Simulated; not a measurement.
Here is the system:

End structure of the (115) surface of germanium, 2 pairs of surface atoms bonded, H on a one-bond Ge at depth 0.8 Å, Cl on the other 5 dangling bonds (bottom of the slab: built like the top, H on every dangling bond, free):

```yaml
crystal:
  lattice:
    - [8.14587, 0.00000, 0.00000]
    - [2.03647, 10.58180, 0.00000]
    - [0.00000, 0.00000, 30.50000]
  atoms:
    - { symbol: Ge, position: [0.09301, 0.00461, 0.31846] }
    - { symbol: Ge, position: [0.40465, 0.00193, 0.31834] }
    - { symbol: Ge, position: [0.43768, 0.21671, 0.34076] }
    - { symbol: Ge, position: [0.95412, 0.21931, 0.34161] }
    - { symbol: Ge, position: [0.18598, 0.63602, 0.35435] }
    - { symbol: Ge, position: [0.49853, 0.63235, 0.35469] }
    - { symbol: Ge, position: [0.52296, 0.85035, 0.37668] }
    - { symbol: Ge, position: [0.05089, 0.85274, 0.37648] }
    - { symbol: Ge, position: [0.18499, 0.26904, 0.38706] }
    - { symbol: Ge, position: [0.68556, 0.25195, 0.38367] }
    - { symbol: Ge, position: [0.62738, 0.47693, 0.41157] }
    - { symbol: Ge, position: [0.13050, 0.48883, 0.41287] }
    - { symbol: Ge, position: [0.27598, 0.89608, 0.42556] }
    - { symbol: Ge, position: [0.77869, 0.88432, 0.41893] }
    - { symbol: Ge, position: [0.72371, 0.10747, 0.44808] }
    - { symbol: Ge, position: [0.21995, 0.11866, 0.44982] }
    - { symbol: Ge, position: [0.37037, 0.51852, 0.45812] }
    - { symbol: Ge, position: [0.87037, 0.51852, 0.45812] }
    - { symbol: Ge, position: [0.81481, 0.74074, 0.48537] }
    - { symbol: Ge, position: [0.31481, 0.74074, 0.48537] }
    - { symbol: Ge, position: [0.46296, 0.14815, 0.49446] }
    - { symbol: Ge, position: [0.96296, 0.14815, 0.49446] }
    - { symbol: Ge, position: [0.90741, 0.37037, 0.52172] }
    - { symbol: Ge, position: [0.40741, 0.37037, 0.52172] }
    - { symbol: Ge, position: [0.55409, 0.78094, 0.53173] }
    - { symbol: Ge, position: [0.05796, 0.77111, 0.53024] }
    - { symbol: Ge, position: [0.00077, 0.99354, 0.55481] }
    - { symbol: Ge, position: [0.49916, 0.00388, 0.56019] }
    - { symbol: Ge, position: [0.64805, 0.41377, 0.56793] }
    - { symbol: Ge, position: [0.14788, 0.40394, 0.56676] }
    - { symbol: Ge, position: [0.09230, 0.62257, 0.59377] }
    - { symbol: Ge, position: [0.59623, 0.63708, 0.59653] }
    - { symbol: Ge, position: [0.75073, 0.03653, 0.60341] }
    - { symbol: Ge, position: [0.22979, 0.03779, 0.60281] }
    - { symbol: Ge, position: [0.09212, 0.25375, 0.62444] }
    - { symbol: Ge, position: [0.77706, 0.25531, 0.62419] }
    - { symbol: Ge, position: [0.84099, 0.66859, 0.64082] }
    - { symbol: Ge, position: [0.32617, 0.67656, 0.63842] }
    - { symbol: Ge, position: [0.18368, 0.89104, 0.66220] }
    - { symbol: Ge, position: [0.86982, 0.88576, 0.66238] }
    - { symbol: H, position: [0.03636, 0.96814, 0.27229] }
    - { symbol: H, position: [0.47840, 0.96520, 0.27208] }
    - { symbol: H, position: [0.41525, 0.30648, 0.30022] }
    - { symbol: H, position: [0.93149, 0.30985, 0.30128] }
    - { symbol: H, position: [0.13060, 0.59801, 0.30822] }
    - { symbol: H, position: [0.56730, 0.59893, 0.30767] }
    - { symbol: Cl, position: [0.16275, 0.29986, 0.69046] }
    - { symbol: Cl, position: [0.68938, 0.29900, 0.69091] }
    - { symbol: H, position: [0.86327, 0.57837, 0.68078] }
    - { symbol: Cl, position: [0.35643, 0.56732, 0.69921] }
    - { symbol: Cl, position: [0.26583, 0.93738, 0.72689] }
    - { symbol: Cl, position: [0.76714, 0.93307, 0.72741] }
```

Slab: 52 atoms, 14.4 Å thick at the start with caps and adatoms; k 4x3x1, smearing 0.025 eV, dipole-corrected; 8 atoms held, the rest relaxed; no symmetry held; no spin, no spin-orbit, no U. It is one candidate, not shown to be the stable structure of the face.

**Question.** Give the gap of the slab on its k-mesh at the level PBE.

**Answer.** 0.89 eV

**Question.** Predict the highest filled level below the top vacuum level from PBE.

**Answer.** 6.23 eV
